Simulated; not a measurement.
# A computed series for Ga2O3: element substitutions

The parent structure is Ga2O3 in the corundum structure (space group R-3c, No. 167; a = 4.9845 Å, c = 13.4410 Å (hexagonal axes)).

Each row replaces one element on all its sites; cell and atoms are relaxed.

Method: r2SCAN (plane waves to 500 eV, PAW, scalar-relativistic without spin-orbit coupling), earlier PAW set.

Base values:

| Quantity | Result |
|---|---|
| Volume per atom | 9.64 Å³ |

The aim is a volume per atom between 13.94 Å³ and 14.91 Å³. Which of these changes reaches it?
A) O → C
B) Ga → Ag
C) O → F

C, O → F. It gives 14.37 Å³; Ga → Ag gives 12.38 Å³; O → C gives 11.19 Å³. Changes not listed may reach it too

Stability against distortions was not tested. As relaxed here, Ga2F3, Ag2O3 and Ga2C3 are hypothetical phases, not in the database extracts checked. No Hubbard U is applied, and correlation can decide whether such a compound is a metal. All final runs are without spin polarisation. An odd electron count without spin: Ga2F3. Ga2F3 (to R-3m) and Ga2C3 changed shape or symmetry markedly on relaxing and may have left the parent's structure type.

The program is an electronic-structure code.
